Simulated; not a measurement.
Structures of equal composition on the (0001) surface of 4H silicon carbide (Si plane on top): 2x2 C adatom at H3; 2x2 C adatom at T1; 2x2 C adatom at T4. The slabs share one bottom face, and each structure is named by its start. These are constructed structures in small cells; real faces may alloy, dewet or reconstruct in larger ones, and not all known structures of the face are among them. Slabs of about 10 Å, Fermi-Dirac smearing of 0.025 eV. Bottom of the slabs: H caps. Relaxed from the named starts with such symmetry as they have, on meshes of like density; energies extrapolated to zero smearing; spin only where a row says so; no spin-orbit coupling, no U. Brackets mark spin-polarised runs, whose order is one that fits the cell. Where a second, spin-polarised start was run, the lower counts.

Computed with r2SCAN, at the PBE geometry (plane waves to 500 eV, PAW).

Question: Put the candidates in order of energy per 1x1 cell, lowest first, for r2SCAN, at the PBE geometry.

Answer: 2x2 C adatom at H3 (0.000 eV), 2x2 C adatom at T4 (0.032 eV), 2x2 C adatom at T1 (1.060 eV)
